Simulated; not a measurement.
A calculation on L1₀ (CuAu-type) FePd returned lattice constant a 2.711 Å, lattice parameter c 3.771 Å, formation enthalpy -0.056 eV/atom, magnetic moment 3.00 μB.

Task: Which level of theory produced these numbers?
A) PBEsol
B) PBE
C) HSE06
D) r²SCAN0

Result: B, PBE

The others give: PBEsol 2.666 Å, 3.713 Å, -0.033 eV/atom, 2.92 μB; r²SCAN0 2.750 Å, 3.715 Å, -0.410 eV/atom, 3.58 μB; HSE06 2.751 Å, 3.739 Å, -0.357 eV/atom, 3.49 μB.

Unless a cell is named, each level is at its own relaxed cell (HSE06 14.15, PBE 13.86, PBEsol 13.19, r²SCAN0 14.05 Å³/atom).

Spin-polarised runs: PBEsol (parallel moments), r²SCAN0 (parallel moments), HSE06 (parallel moments), PBE (parallel moments).

The program's density-functional and Hartree–Fock values are scalar-relativistic unless marked +SOC, with PAW data made under PBE.
